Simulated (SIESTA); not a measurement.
A series of runs on Zn (P6_3/mmc, 4 atoms in the cell)

```xyz
4
Lattice="2.7321 0.0000 0.0000 -1.3660 2.3661 0.0000 0.0000 0.0000 8.7905" Properties=species:S:1:pos:R:3 pbc="T T T"
Zn     0.0000     0.0000     0.0000
Zn     0.0000     0.0000     4.3952
Zn     0.0000     1.5774     2.1976
Zn     1.3660     0.7887     6.5929
```

Base run A: GGA PBE, numerical atomic orbitals TZP, PseudoDojo PBE standard norm-conserving potentials (rewritten from UPF to PSML) (SIESTA), self-consistent single point.

Its settings: XC.functional = GGA; XC.authors = PBE; potentials = PseudoDojo PBE standard; PAO.BasisSize = TZP; PAO.EnergyShift = 0.005 Ry; MeshCutoff = 300 Ry; kgrid.MonkhorstPack = 11 11 3; OccupationFunction = FD; ElectronicTemperature = 1160.45 K; MaxSCFIterations = 150; SCF.Mixer.Method = Broyden; SCF.Mixer.Weight = 0.2; SCF.Mixer.History = 6; SCF.DM.Tolerance = 1.0E-05.

The starting cell was generated: these elements placed on a structure prototype, without a prior relaxation; it need not be a known phase or ordering of this composition. Its lattice was rescaled by a random factor within 2.5 % of one. Values carry the incompleteness of an atom-centred basis.

ΔF is the free energy per atom less that of run A. 

| run | PAO.EnergyShift | ΔF (meV/atom) | pressure (GPa) |
|---|---|---|---|
| A | 0.005 Ry | 0.00 | -0.92 |
| B | 0.0005 Ry | -445.0 | 2.48 |
| C | 0.001 Ry | -386.3 | 4.84 |
| D | 0.002 Ry | -307.5 | 5.67 |
| E | 0.01 Ry | 750.7 | -14.19 |
| F | 0.02 Ry | 2602.3 | -35.06 |
| G | 0.05 Ry | 9866.4 | -75.05 |

Run C against A: The free energy goes down by 386 meV/atom and the pressure goes from -0.92 to 4.84 GPa.

Run F against A: The free energy goes up by 2.60 eV/atom and the pressure goes from -0.92 to -35.06 GPa.

Run E against A: The free energy goes up by 751 meV/atom and the pressure goes from -0.92 to -14.19 GPa.
